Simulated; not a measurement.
LiNbO3 (R-3c, No. 167, 10 atoms in the cell; start COD 2101178; high-temperature phase), treated with PBEsol (plane waves, PAW).

Run with plane-wave cutoff 520 eV, 8×8×8 k mesh, Fermi–Dirac smearing 0.01 eV, no spin polarisation, scalar-relativistic PAW data made under PBE.

Cell (relaxed at this level):

```
LiNbO3
1.0
    2.59134     1.49611     4.54924
   -2.59134     1.49611     4.54924
    0.00000    -2.99222     4.54924
Li Nb O
2 2 6
Direct
  0.25000   0.25000   0.25000
  0.75000   0.75000   0.75000
  0.00000   0.00000   0.00000
  0.50000   0.50000   0.50000
  0.12960   0.37040   0.75000
  0.75000   0.12960   0.37040
  0.37040   0.75000   0.12960
  0.87040   0.62960   0.25000
  0.25000   0.87040   0.62960
  0.62960   0.25000   0.87040
```

Task: Estimate the band gap and smallest direct gap on the k points sampled that the calculation returns.

Result: 
band gap: 2.55 eV
smallest direct gap on the k points sampled: 2.65 eV

Note: held by symmetry at 0 K, a high-temperature phase can be a saddle point.

Spin–orbit coupling is not included.

Computed values are for the static lattice.
